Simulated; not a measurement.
Start from Na$_{2}$CO$_{3}$ (space group P6_3/mmc, No. 194; a = 5.276 Å, c = 6.355 Å; a cell from a computed database, its experimental status unchecked).

Computed with PBE, spin-orbit coupling left out.

Base values:

```
Item                                   Value
---------------------  ---------------------
Band gap                             3.18 eV
Lattice parameter a                 527.6 pm
c/a ratio                              1.205
Valence-band top at Γ  0.00, -0.10, -1.70 eV
```

Modification: cell and atoms relaxed at a pressure of 30 GPa.

Task: Predict the new band gap, lattice parameter a, c/a ratio and valence-band top at Γ.

Result: The band gap grows by 1.49 eV, from 3.18 eV to 4.67 eV; the lattice parameter a falls by 26.24 pm to 501.3 pm; the c/a ratio drops by 0.203, from 1.205 to 1.002; the valence-band top at Γ (three highest levels, from the VBM) changes from 0.00, -0.10, -1.70 eV to 0.00, -0.42, -1.90 eV.

From pressure 30 GPa on, the axis ratios lie over 15 % from the base's, so the cell there is far from its starting form. Load acts through the strain it causes; cell and atoms are relaxed under it. Stability against distortions was not tested. Competing high-pressure phases were not computed.
